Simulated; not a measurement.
**PBE against r2SCAN: WC, uniaxial stress, 0.5 GPa compression along x**

Consider WC (space group P-6m2, No. 187; a = 2.922 Å, c = 2.846 Å; relaxed with 0.1 eV smearing). Axes: x lies along a and z along c of the hexagonal cell.

(Cell as relaxed with PBE.)

Levels (PAW): PBE (420 eV, scalar-relativistic without spin-orbit coupling); r2SCAN (500 eV, no spin-orbit coupling).

Each level relaxes its own structure.

```csv
base,PBE,r2SCAN
volume per atom,10.53 Å³,10.42 Å³
lattice parameter a,2.922 Å,2.913 Å
band gap,zero,zero
```

Perturbation: uniaxial stress, 0.5 GPa compression along x, with the cell and atoms free to relax against it.

```json
[
 {"quantity": "shortest interatomic distance", "PBE": "2.207 Å", "r2SCAN": "(withheld)"},
 {"quantity": "energy relative to the base (free energy F)", "PBE": "0.0 meV/atom", "r2SCAN": "(withheld)"},
 {"quantity": "band gap", "PBE": "zero", "r2SCAN": "(withheld)"},
 {"quantity": "strain response (xx, yy, zz)", "PBE": "(−0.08, +0.02, +0.01) %", "r2SCAN": "(withheld)"}
]
```

**Question.** Given the PBE results, estimate those of r2SCAN.

**Answer.** 
- shortest interatomic distance, r2SCAN: 2.199 Å
- energy relative to the base (free energy F), r2SCAN: 0.0 meV/atom
- band gap, r2SCAN: zero
- strain response (xx, yy, zz), r2SCAN: (−0.08, +0.02, +0.01) %

PBE's shortest interatomic distance lies 0.008 Å above r2SCAN's (0.4 %); the two agree on the energy relative to the base, band gap and strain response. Neither level is exact; r2SCAN is the comparison here, not a measurement.

Beyond what the load breaks, stability against distortions was not tested. All final runs are without spin polarisation.
